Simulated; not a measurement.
## Several settings converged on Mo3Si (Pm-3n, 8 atoms in the cell)

```xyz
8
Lattice="4.8655 0.0000 0.0000 0.0000 4.8655 0.0000 0.0000 0.0000 4.8655" Properties=species:S:1:pos:R:3 pbc="T T T"
Si     2.4328     2.4328     2.4328
Si     0.0000     0.0000     0.0000
Mo     1.2164     0.0000     2.4328
Mo     2.4328     1.2164     0.0000
Mo     2.4328     3.6492     0.0000
Mo     3.6492     0.0000     2.4328
Mo     0.0000     2.4328     3.6492
Mo     0.0000     2.4328     1.2164
```

Base method: PBE (plane waves, PAW).

Base settings: basis.ecutwfc = 30.9 Ry; kpoints.mp_grid.grid = 7 7 7; hamiltonian.xc = pbe; hamiltonian.pseudopotentials = {kind: paw} (the program's default PAW files); scf.occupations.method = fermi_dirac; scf.occupations.width = 0.0073 Ry.

Core times come from one kind of shared machine, to one figure; runs under 30 s give none.

**Zone-centre phonons against the cutoff**

In this ladder: phonons.method = dfpt.

The mesh stays at the base's, so the ladder's end is converged at best in this setting alone.

Frequencies are those of the unrelaxed cell, without the LO-TO term of polar crystals.

Only quantities that move along the ladder and can be compared are tabulated.

```tsv
basis.ecutwfc	highest zone-centre frequency (cm⁻¹)	lowest optical frequency (cm⁻¹)	core time / last (rough)
15.4 Ry	335.5	154.5	0.2
18.4 Ry	343.0	148.3	0.3
21.7 Ry	343.2	144.3	0.3
26.1 Ry	341.8	145.5	0.4
30.9 Ry	341.7	145.5	0.6
46.3 Ry	341.6	145.5	1
```

Coarsest basis.ecutwfc that holds the highest zone-centre frequency within 1 cm⁻¹ of the last step, with all finer ones: 26.1 Ry, at about 0.4 of the last step's time; the step before is off by 1.5 cm⁻¹.

Coarsest basis.ecutwfc that holds the lowest optical frequency within 1 cm⁻¹ of the last step, with all finer ones: 26.1 Ry, at about 0.4 of the last step's time; the step before is off by 1.2 cm⁻¹.

**Zone-centre phonons against the mesh**

In this ladder: phonons.method = dfpt.

Frequencies are those of the unrelaxed cell, without the LO-TO term of polar crystals.

Only quantities that move along the ladder and can be compared are tabulated.

| kpoints.mp_grid.grid | highest zone-centre frequency (cm⁻¹) | lowest optical frequency (cm⁻¹) | core time / last (rough) |
|---|---|---|---|
| 2 2 2 | 372.0 | 74.0 | – |
| 3 3 3 | 327.3 | 114.9 | – |
| 4 4 4 | 344.4 | 149.6 | 0.06 |
| 5 5 5 | 342.7 | 152.4 | 0.07 |
| 10 10 10 | 342.4 | 146.5 | 1 |

Coarsest kpoints.mp_grid.grid that holds the highest zone-centre frequency within 5 cm⁻¹ of the last step, with all finer ones: 4 4 4, at about 0.06 of the last step's time; the step before is off by 15 cm⁻¹.

Coarsest kpoints.mp_grid.grid that holds the lowest optical frequency within 10 cm⁻¹: not settled: the last two steps still differ by 5.9 cm⁻¹, over half the tolerance, so the ladder does not show it.

**The force threshold of a relaxation**

On Mo3Si (Pmm2, 8 atoms in the cell): one atom moved by 0.15 angstrom.

In this ladder: relax = atoms.

The mesh stays at the base's, so the ladder's end is converged at best in this setting alone.

Only quantities that move along the ladder and can be compared are tabulated.

```csv
relax.f_tol,free energy less the last step's (meV/atom),largest force left (eV/Å),relaxation steps,core time / last (rough)
0.2 eV/Å,0.47,0.1522,3,0.6
0.1 eV/Å,0.00,0.0031,3,0.7
0.05 eV/Å,0.00,0.0023,3,0.6
0.02 eV/Å,0.00,0.0020,4,0.8
0.005 eV/Å,0.00,0.0018,4,0.8
0.001 eV/Å,0.00,0.0000,5,1
```

Coarsest relax.f_tol that holds the largest force left within 0.01 eV/Å of the last step, with all finer ones: 0.1 eV/Å; the step before is off by 0.15 eV/Å.

Coarsest relax.f_tol that holds the free energy within 0.05 meV/atom of the last step, with all finer ones: 0.1 eV/Å; the step before is off by 0.47 meV/atom.

On the base run: the starting cell has typed, rounded lattice constants, without a prior relaxation at this level. Its lattice was rescaled by up to half a per cent. Spin polarisation is off. In the base run, with a pressure of about 6 GPa the cell is away from its equilibrium volume at this level.

Keys are those of the program.
